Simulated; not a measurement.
# Carrier properties of InP (I-4m2)

Data:

```
InP
1.0
    0.00000     2.95879     2.88513
    2.95879     0.00000     2.88513
    2.95879     2.95879     0.00000
In P
1 1
Direct
  0.00000   0.00000   0.00000
  0.25000   0.25000   0.25000
```

Level of theory: PBE with spin-orbit coupling, rigid bands (plane waves, PAW). Condition of this run: uniaxial stress along [001] of 1 GPa (compression positive) (the target of the relaxation). Geometry: cell and atoms relaxed with PBEsol, then loaded as said.

* **band gap**: 0.61 eV
* **electron conductivity mass (300 K, dilute)**: 0.068 (x), 0.068 (y), 0.062 (z) mₑ
* **hole conductivity mass (300 K, dilute)**: 0.49 (x), 0.49 (y), 0.31 (z) mₑ
* **effective density of states N_c (300 K)**: 3.9e17 cm⁻³
* **effective density of states N_v (300 K)**: 7.4e18 cm⁻³
* **density-of-states mass, electrons**: 0.062 mₑ
* **density-of-states mass, holes**: 0.44 mₑ
* **Seebeck coefficient, n-type 1e19 cm⁻³, 300 K**: -48 μV/K
* **Seebeck coefficient, p-type 1e19 cm⁻³, 300 K**: 257 μV/K
* **best p-type power factor at 300 K for τ = 10 fs (best axis; densities from 1e16 to 1e21 cm⁻³ tried, whether or not they can be reached)**: 11.8 μW/(cm·K²) at 3e20 cm⁻³

Rigid bands; masses and Seebeck coefficients take one relaxation time τ for all states and one kind of carrier; polarons and phonon drag are left out. Geometry: cell and atoms relaxed with PBEsol.
